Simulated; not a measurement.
## A constructed model of the (111) surface of fcc Rh, a layer of Sn in place of the second plane (bottom of the slab: a bare face, its two planes held)

Calculation: PBE (plane waves to 420 eV, PAW).

Slab: 6 atoms, 11.0 Å thick at the start with caps and adatoms (thin: gaps and levels are the slab's own); k 16x16x1, smearing 0.1 eV, dipole-corrected; 2 atoms held, the rest relaxed; start symmetry kept, larger cells not searched; no spin, no spin-orbit, no U. In PBE it is, or lies within 0.01 eV a 1x1 cell of, the lowest of the 2 structures of its composition computed so far; subsurface sites and larger cells were not tried.

```
Item                                                   Result
-----------------------------  ------------------------------
work function of the top face                         4.89 eV
energy released by relaxation                        0.037 eV
cost                           around 80 core-seconds (rough)
```
